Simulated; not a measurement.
Consider a periodic stack without vacuum, silicon (0 0 1) on wurtzite GaN (1 1 0) (film strained to the substrate, started from cuts of the bulks and a machine-learned relaxation; slabs Ga18N18 and Si24, which can lie off the formulas): substrate slab Ga18N18, film Si24, surface cells [[0, 1], [-1, 0]] and [[0, -1], [2, 1]], film strained by -4.1 and +1.9 %, outermost planes GaN/GaN and Si/Si as cut, which need not be the usual terminations and can put a slab off its formula. Its relaxed structure:

```yaml
crystal:
  lattice:
    - [5.57442, 0.00051, 0.03972]
    - [0.00026, 5.24215, -0.10729]
    - [1.15502, -0.65849, 31.03851]
  atoms:
    - { symbol: Ga, position: [0.37558, 0.47909, 0.02456] }
    - { symbol: Ga, position: [0.03635, 0.98005, 0.02012] }
    - { symbol: N, position: [0.38761, 0.87883, 0.02529] }
    - { symbol: N, position: [0.02991, 0.37294, 0.02396] }
    - { symbol: Ga, position: [0.86144, 0.51159, 0.07734] }
    - { symbol: Ga, position: [0.53886, 0.00956, 0.07713] }
    - { symbol: N, position: [0.87128, 0.88660, 0.07661] }
    - { symbol: N, position: [0.52918, 0.38528, 0.07740] }
    - { symbol: Ga, position: [0.35065, 0.52449, 0.12918] }
    - { symbol: Ga, position: [0.02260, 0.02321, 0.12848] }
    - { symbol: N, position: [0.35566, 0.90024, 0.12878] }
    - { symbol: N, position: [0.01831, 0.39988, 0.12873] }
    - { symbol: Ga, position: [0.83970, 0.53656, 0.18080] }
    - { symbol: Ga, position: [0.50850, 0.03620, 0.18077] }
    - { symbol: N, position: [0.84210, 0.91315, 0.18063] }
    - { symbol: N, position: [0.50647, 0.41298, 0.18080] }
    - { symbol: Ga, position: [0.32712, 0.54923, 0.23267] }
    - { symbol: Ga, position: [0.99506, 0.04898, 0.23268] }
    - { symbol: N, position: [0.32862, 0.92589, 0.23266] }
    - { symbol: N, position: [0.99377, 0.42592, 0.23268] }
    - { symbol: Ga, position: [0.81384, 0.56225, 0.28455] }
    - { symbol: Ga, position: [0.48260, 0.06196, 0.28457] }
    - { symbol: N, position: [0.81613, 0.93895, 0.28470] }
    - { symbol: N, position: [0.48061, 0.43870, 0.28455] }
    - { symbol: Ga, position: [0.29909, 0.57580, 0.33615] }
    - { symbol: Ga, position: [0.97064, 0.07492, 0.33687] }
    - { symbol: N, position: [0.30379, 0.95175, 0.33653] }
    - { symbol: N, position: [0.96647, 0.45144, 0.33664] }
    - { symbol: Ga, position: [0.78398, 0.58872, 0.38799] }
    - { symbol: Ga, position: [0.46120, 0.08681, 0.38819] }
    - { symbol: N, position: [0.79338, 0.96401, 0.38872] }
    - { symbol: N, position: [0.45179, 0.46241, 0.38795] }
    - { symbol: Ga, position: [0.27193, 0.58233, 0.44076] }
    - { symbol: Ga, position: [0.93040, 0.08553, 0.44519] }
    - { symbol: N, position: [0.28404, 0.98171, 0.43996] }
    - { symbol: N, position: [0.92596, 0.47661, 0.44141] }
    - { symbol: Si, position: [0.09058, 0.79596, 0.53334] }
    - { symbol: Si, position: [0.59322, 0.30175, 0.52979] }
    - { symbol: Si, position: [0.42510, 0.95006, 0.49076] }
    - { symbol: Si, position: [0.77723, 0.63480, 0.48899] }
    - { symbol: Si, position: [0.56551, 0.81360, 0.61968] }
    - { symbol: Si, position: [0.06370, 0.31464, 0.62290] }
    - { symbol: Si, position: [0.82925, 0.06519, 0.57635] }
    - { symbol: Si, position: [0.32118, 0.54165, 0.57668] }
    - { symbol: Si, position: [0.04302, 0.83811, 0.71070] }
    - { symbol: Si, position: [0.54223, 0.33522, 0.71011] }
    - { symbol: Si, position: [0.30567, 0.07065, 0.66556] }
    - { symbol: Si, position: [0.80195, 0.58018, 0.66595] }
    - { symbol: Si, position: [0.52236, 0.85427, 0.79929] }
    - { symbol: Si, position: [0.01849, 0.36365, 0.79975] }
    - { symbol: Si, position: [0.78199, 0.09946, 0.75514] }
    - { symbol: Si, position: [0.28126, 0.59594, 0.75462] }
    - { symbol: Si, position: [0.00149, 0.89310, 0.88902] }
    - { symbol: Si, position: [0.49345, 0.36959, 0.88852] }
    - { symbol: Si, position: [0.25948, 0.11800, 0.84238] }
    - { symbol: Si, position: [0.75882, 0.62134, 0.84560] }
    - { symbol: Si, position: [0.55395, 0.82126, 0.97450] }
    - { symbol: Si, position: [0.90510, 0.50714, 0.97631] }
    - { symbol: Si, position: [0.74260, 0.15322, 0.93548] }
    - { symbol: Si, position: [0.24117, 0.64464, 0.93197] }
```

The relaxation set out from a structure prepared with a machine-learned potential, and the result is one local minimum, with the in-plane cell held and forces under 0.04 eV/Å; the film can end far from its bulk form.

Method: PBE (plane waves to 420 eV, PAW). Spin–orbit coupling is left out; PBE gaps are too small against experiment. Its k-point mesh 4×5×1, Fermi–Dirac width 0.05 eV.

Problem. From the relaxed coordinates above, work out the interface area, the period along the normal, the heights between the slabs and the contacts across the interfaces. Does a spin-polarised run at this geometry keep a moment?

Solution. 
| Quantity | Value |
|---|---|
| interface area | 29.2 Å² |
| period | 31.01 Å |
| heights between the nearest atoms of the two slabs at the two interfaces | 1.36 and 1.36 Å |
| N–Si contacts across the interfaces within 1.22 times the sum of covalent radii | 4, mean 1.82 Å |
| Ga–Si contacts across the interfaces within 1.22 times the sum of covalent radii | 2, mean 2.59 Å |
| spin-polarised check at this geometry | falls back to no moment |
